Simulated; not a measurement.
A stack in vacuum: Ir-slab (2×2) on TaN(111), Ta-ended-slab (√3×√3), started at antiparallel, shifted by (2/3,1/3) (layers strained to one cell); the local minimum reached from a spacing of 2.7 Å, and another start can end elsewhere.

Calculation: PBE+D3(BJ) (plane waves to 420 eV, PAW). Spin–orbit coupling is left out; the runs are not spin-polarised. Its k-point mesh 7×7×1, Fermi–Dirac width 0.05 eV. A dipole correction is on.

### Question
Predict its spacing and binding.

### Answer
| Property | Result |
|---|---|
| gap between facing atomic planes | 2.16 Å |
| step of the vacuum level across the stack (top less bottom) | +0.49 eV |
| interaction energy of the frozen layers | -462.5 meV/Å² |
| interaction energy without the D3 term at this geometry | -347.3 meV/Å² |
| work functions of the lower and upper faces | 4.99 and 5.48 eV |
